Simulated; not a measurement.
# La(Ga,Sc)O3: GaLa2ScO6

A 20-atom cell of La(Ga,Sc)O3 started in the perovskite structure, site fractions Ga 0.500, Sc 0.500, short-range order +0.33 among the nearest mixed sites of the first mixed sublattice (0 is random, a negative value favours unlike neighbours), space group P1 at the end.

Level of theory: PBE (plane waves to 420 eV, PAW). Spin–orbit coupling is left out; PBE gaps are too small against experiment. Its k-point mesh 4×4×3, Fermi–Dirac width 0.01 eV.

The volume per atom is 12.84 Å³, the La–O bonds (within 1.22 times the sum of covalent radii) is 2.817 Å on average, from 2.341 to 3.329 (45) and the La–Sc bonds (within 1.22 times the sum of covalent radii) is 3.505 Å on average, from 3.449 to 3.564 (16). The Ga–La bonds (within 1.22 times the sum of covalent radii) is 3.433 Å on average, from 3.387 to 3.504 (16) and the Ga–O bonds (within 1.22 times the sum of covalent radii) comes out as 2.023 Å on average, from 1.966 to 2.074 (12). The PBE gap over the mesh and listed points off it is 3.86 eV.

```
CELL_PARAMETERS angstrom
      4.01557     4.00960    -0.01992
     -4.02880     4.02267    -0.00510
     -0.01545    -0.02547     7.94919
ATOMIC_POSITIONS crystal
  La 0.99511 0.99327 0.01365
  La 0.00460 0.00396 0.48607
  La 0.50846 0.50546 0.00208
  La 0.49307 0.49194 0.49799
  Ga 0.49985 0.99837 0.24955
  Sc 0.49945 0.99805 0.74946
  Ga 0.00053 0.49829 0.24948
  Sc 0.99993 0.49810 0.74947
  O  0.54682 0.93947 0.00764
  O  0.45323 0.05741 0.49101
  O  0.95248 0.55644 0.00757
  O  0.04805 0.44026 0.49101
  O  0.21202 0.78603 0.25593
  O  0.31649 0.68091 0.74452
  O  0.78731 0.21122 0.24295
  O  0.68300 0.31409 0.75526
  O  0.28196 0.28023 0.19693
  O  0.18697 0.18509 0.79322
  O  0.71701 0.71591 0.30061
  O  0.80953 0.80742 0.70316
```
